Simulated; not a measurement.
ZnTe under load (space group I-4m2), r2SCAN with spin-orbit coupling, rigid bands run with an electronic-structure code. Condition of this run: biaxial stress xx = yy = 2 GPa (compression positive) (the target of the relaxation). Band gap 1.55 eV, N_c = 1.04e18 cm⁻³ and N_v = 4.24e18 cm⁻³ at 300 K, conductivity masses along x (a = (0.00, 2.98, 3.14) Å; b = (2.98, 0.00, 3.14) Å; c = (2.98, 2.98, 0.00) Å) of 0.123 mₑ (electrons) and 0.293 mₑ (holes). Take k_BT = 0.02585 eV.

Problem. What built-in voltage has an abrupt junction with N_A = 1e17 and N_D = 1e17 cm⁻³, all dopants ionised?

Solution. V_bi = E_g/e − (k_BT/e) ln(N_c N_v/(N_A N_D)) = 1.55 − 0.02585 × 6.09 = 1.39 V, for the computed gap.

Problem. Find the intrinsic carrier density and the intrinsic Fermi level.

Solution. n_i = √(N_c N_v) exp(−E_g/2k_BT) = 2.10e18 × exp(−29.98) = 2.0e5 cm⁻³. The level lies (k_BT/2) ln(N_v/N_c) = 18 meV from mid-gap (positive towards the conduction band). Each 0.1 eV added to the gap lowers n_i by a factor of 6.9.

Problem. What thermal injection velocity √(2k_BT/πm) limits a ballistic channel along the direction named?

Solution. 1.53e7 cm/s for electrons and 9.94e6 cm/s for holes, a ratio of √(m_h/m_e) = 1.54, for dilute carriers.

Rigid bands with the computed gap; masses take one relaxation time for all states.
